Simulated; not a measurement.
This input is the reference run, TiAl (space group P4/mmm, No. 123), computed with an electronic-structure code, r2SCAN, PAW, cutoff 500 eV, scalar-relativistic without spin-orbit coupling:

Input:
```yaml
crystal:
  lattice:
    - [2.8129191913, 0, 0]
    - [0, 2.8129191913, 0]
    - [0, 0, 4.0584061233]
  atoms:
    - { symbol: Al, position: [0.5, 0.5, 0.5] }
    - { symbol: Ti, position: [0, 0, 0] }
basis: { ecutwfc: 500, ecutrho_ratio: 4, xc_grid: 4, fft_grid_basis: typed }
kpoints: { mp_grid: { grid: [16, 16, 12] } }
hamiltonian:
  xc: r2scan
  dispersion: none
  pseudopotentials: { kind: paw }
scf: { occupations: { method: fermi_dirac, width: 0.05 }, convergence: { dr2_threshold: 0.0000000002 } }
output: { forces: true, stress: true }
checkpoint: { write: state.ck, write_every: 1000 }
```

Task: Write the input for this change: strain tensor (xx, yy, zz, yz, xz, xy) = (0.0177, 0.0161, 0.001, 0.01195, 0.0052, 0.0134), as fractions, atoms relaxed at fixed cell.

Result: 
Input:
```yaml
crystal:
  lattice:
    - [2.862707861, 0.0376931172, 0.0146271798]
    - [0.0376931172, 2.8582071903, 0.0336143843]
    - [0.0211037118, 0.0484979532, 4.0624645294]
  atoms:
    - { symbol: Al, position: [0.5, 0.5, 0.5] }
    - { symbol: Ti, position: [0, 0, 0] }
basis: { ecutwfc: 500, ecutrho_ratio: 4, xc_grid: 4, fft_grid_basis: typed }
kpoints: { mp_grid: { grid: [16, 16, 12] } }
hamiltonian:
  xc: r2scan
  dispersion: none
  pseudopotentials: { kind: paw }
scf: { occupations: { method: fermi_dirac, width: 0.05 }, convergence: { dr2_threshold: 0.0000000002 } }
relax: { f_tol: 0.005, max_steps: 50 }
output: { forces: true, stress: true }
checkpoint: { write: state.ck, write_every: 1000 }
```
This is the input that was run.

Whether these cells are dynamically stable was not tested. The final runs are not spin-polarised.
